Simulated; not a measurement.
Run on a (001) slab of InP (cut from a parent of space group no. 216; 8 atoms in the cell): relaxation of the atoms.

Method: PBE, PAW files (plane waves).

```
InP
1.0
    4.10668     0.00000     0.00000
   -4.10668     4.10668     0.00000
    0.00000     0.00000    24.33190
In P
4 4
Direct
  0.00000   0.00000   0.46967
  0.00000   0.50000   0.34835
  0.00000   0.00000   0.71231
  0.00000   0.50000   0.59099
  0.50000   0.50000   0.40901
  0.50000   0.00000   0.28769
  0.50000   0.50000   0.65165
  0.50000   0.00000   0.53033
```

Reference input (self-consistent single point, DFT, PBE, plane waves, PAW files): kpoints.mp_grid.grid = 5 5 1; hamiltonian.xc = pbe; hamiltonian.pseudopotentials = {kind: paw} (an earlier, softer set of the program's PAW files); scf.occupations.method = methfessel_paxton; scf.occupations.width = 0.0037 Ry; efield.axis = 3; efield.dipole_correction = true. This run's input differs from it in these lines:

```diff
@@ -29,2 +29,3 @@
     width: 0.0037 Ry
+relax: {}
 output:
```

The program printed (abridged):

```
   [... SCF lines of the steps left out ...]
relax step   1: F+E_penalty+E_count = -25412.69057481 eV  Δ(F+E_penalty+E_count) = +0.000e0 eV  max|allowed force component| = 7.967e-1 eV/Å  Δτ_max = 0.0000 Å  (13 SCF iters, dr2 threshold 2.50e-6 eV, accepted)
relax step   2: F+E_penalty+E_count = -25412.81827434 eV  Δ(F+E_penalty+E_count) = -1.277e-1 eV  max|allowed force component| = 2.112e-1 eV/Å  Δτ_max = 0.1947 Å  (8 SCF iters, dr2 threshold 3.97e-5 eV, accepted)
relax step   3: F+E_penalty+E_count = -25412.84326989 eV  Δ(F+E_penalty+E_count) = -2.500e-2 eV  max|allowed force component| = 9.914e-2 eV/Å  Δτ_max = 0.1068 Å  (10 SCF iters, dr2 threshold 2.79e-6 eV, accepted)
relax step   4: F+E_penalty+E_count = -25412.84499985 eV  Δ(F+E_penalty+E_count) = -1.730e-3 eV  max|allowed force component| = 2.274e-2 eV/Å  Δτ_max = 0.0143 Å  (9 SCF iters, dr2 threshold 6.91e-7 eV, accepted)
relax step   5: F+E_penalty+E_count = -25412.84510015 eV  Δ(F+E_penalty+E_count) = -1.003e-4 eV  max|allowed force component| = 1.524e-2 eV/Å  Δτ_max = 0.0065 Å  (9 SCF iters, accepted)
relax step   6: F+E_penalty+E_count = -25412.84514150 eV  Δ(F+E_penalty+E_count) = -4.135e-5 eV  max|allowed force component| = 1.793e-3 eV/Å  Δτ_max = 0.0032 Å  (7 SCF iters, accepted)
the relaxation is at rest under the 4 symmetry operations that the run kept from its start: a minimum is not shown …
Stability not checked (fill_not_monotonic)
Free energy (F): -25412.845141 eV
Internal energy: -25412.844725 eV  (E = F + TS)
E sigma→0 (E₀):  -25412.845037 eV
Entropy (-TS):   -0.000416 eV (-0.052 meV/atom)
Fermi energy:    0.694186 eV
Dipole field:    D = 0.066954 V/Å  (p = 0.151835 e·Å, saw-weighted, corrected)
Work function:   Φ+ = 4.5937 eV   Φ− = 6.2232 eV
   [... lines left out ...]
Levels:          The Fermi level and band energies are counted from a zero that moves with the ramp; work functions are not
   [... lines left out ...]
    - { symbol: In, position: [1.0, 0.5, 0.34065021578339527] }
    - { symbol: In, position: [0.0, 0.0, 0.7251756276986822] }
    - { symbol: In, position: [1.0, 0.5, 0.5942356270983223] }
    - { symbol: P, position: [0.5, 0.5, 0.4055961709161562] }
    - { symbol: P, position: [0.5, 0.0, 0.2773633666340637] }
    - { symbol: P, position: [0.5, 0.5, 0.6576188330302003] }
    - { symbol: P, position: [0.5, 0.0, 0.5313639038232432] }
```

The run converged. 

Summary of the result:
```
Item                                                      Value
-----------------------------------------------  --------------
Free energy E − TS (on the zero of these files)  -25412.8451 eV
Fermi level (on the code's own zero)                    0.69 eV
Largest force (vector length)                        0.002 eV/Å
Relaxation steps                                              6
```

The starting cell comes from a database of computed structures (which also holds hypothetical and non-ambient phases and stackings), without a prior relaxation at this level. The slab is cut from that crystal, and its faces start unrelaxed. Its lattice was rescaled in the plane by a random factor within 2.5 % of one. Spin polarisation is off, though cut faces can carry moments; the slab shows no gap. The relaxation keeps the symmetry of its start, so its end need not be a minimum.

Cost on one core of a shared machine: roughly 3 min.

Keys are those of the program.
